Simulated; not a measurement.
CaCd2P2 (P-3m1), PBEsol, rigid bands. Band gap 0.88 eV, N_c = 1.31e18 cm⁻³ and N_v = 1.97e19 cm⁻³ at 300 K, conductivity masses along z (a = (4.25, 0.00, 0.00) Å; b = (-2.12, 3.68, 0.00) Å; c = (0.00, 0.00, 6.93) Å) of 0.311 mₑ (electrons) and 0.541 mₑ (holes). Take k_BT = 0.02585 eV.

Question: What thermal injection velocity √(2k_BT/πm) limits a ballistic channel along the direction named?

Answer: 9.65e6 cm/s for electrons and 7.31e6 cm/s for holes, a ratio of √(m_h/m_e) = 1.32, for dilute carriers.

Question: What built-in voltage has an abrupt junction with N_A = 1e16 and N_D = 1e17 cm⁻³, all dopants ionised?

Answer: V_bi = E_g/e − (k_BT/e) ln(N_c N_v/(N_A N_D)) = 0.88 − 0.02585 × 10.16 = 0.62 V, for the computed gap.

Question: Find the intrinsic carrier density and the intrinsic Fermi level.

Answer: n_i = √(N_c N_v) exp(−E_g/2k_BT) = 5.08e18 × exp(−17.02) = 2.1e11 cm⁻³. The level lies (k_BT/2) ln(N_v/N_c) = 35 meV from mid-gap (positive towards the conduction band). Each 0.1 eV added to the gap lowers n_i by a factor of 6.9.

Rigid bands with the computed gap; masses take one relaxation time for all states. Spin-orbit coupling is left out; where it splits the top of the valence band, N_v and the p-type Seebeck coefficient come out somewhat high without it.

Formula and space group known from diffraction (Crystallography Open Database), not checked to be the room-temperature form: CaCd2P2 (P-3m1).
